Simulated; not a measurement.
Abridged output:

```
Pseudopotential: Ir, paw, valence charge 17
Crystal: 1 atoms, lattice volume = 14.232 Å³
Basis set: ecut = 500 eV, 339 PW (Γ), exchange–correlation on 80×80×80 points (64 copies of the dense FFT grid, shifted against one another)
Bands: 13, of which v1, the nominal top of the filled ones, is band 9 counted from 1 (8 counted from 0)
Symmetry: 16 space group operations
k-points: 726 of 9261
Functional: x = r2scan, c = r2scan; τ floored in thin density (d = 2e-4 eV/Å³)
SCF iter   1: F=—  HF=-11948.691714 eV  |F-HF|=—  |Δ(HF+E_count)|=         —  Δρ=1.11e-2  dr2=7.93e-3  dr2_τ=3.69e-2  ethr=1.77e-3  ⟨swp⟩=5.2  Hψ=54743  notcnv=0
SCF iter   2: F=—  HF=-11948.717857 eV  |F-HF|=—  |Δ(HF+E_count)|=   2.61e-2  Δρ=5.20e-3  dr2=8.60e-4  dr2_τ=4.57e-4  ethr=4.66e-5  ⟨swp⟩=2.0  Hψ=21736  notcnv=0  defer=20
SCF 1 converged in 8 iterations: F = -11948.718623 eV  dr2 = 2.70e-12
SCF converged after 8 iterations
Free energy (F): -11948.718623 eV
Internal energy: -11948.710680 eV  (E = F + TS)
E sigma→0 (E₀):  -11948.714652 eV
Entropy (-TS):   -0.007943 eV (-7.943 meV/atom)
Fermi energy:    25.404213 eV
--- Forces (eV/Å), atoms counted from 1 ---
  atom   1  Ir     0.00000000     0.00000000     0.00000000
--- Stress (GPa, compression-positive) ---
        3.008101       0.000000       0.000000
        0.000000       3.008101      -0.000000
        0.000000      -0.000000      -7.691582
  P = ⅓ Tr σ = -0.5585 GPa (-5.585 kbar)
```

Task: What was computed, and what are the main results?

Result: fcc Ir compressed by 1.5% along both axes of its (001) plane, which makes it tetragonal (space group I4/mmm, No. 139), 1 atom in the cell, with r2SCAN (plane waves to 500 eV, PAW, spin-orbit coupling left out). The last SCF converged to F = -11948.718623 eV, or -11948.7186 eV per atom, at a pressure of -0.56 GPa. The total energy compares only with runs of the same code, potentials and settings.

The in-plane lattice was held fixed and the height of the cell relaxed with PBE. It was not relaxed again with r2SCAN, so a stress remains along the normal. Relaxations can't break the symmetry they start with, and stability was not tested.
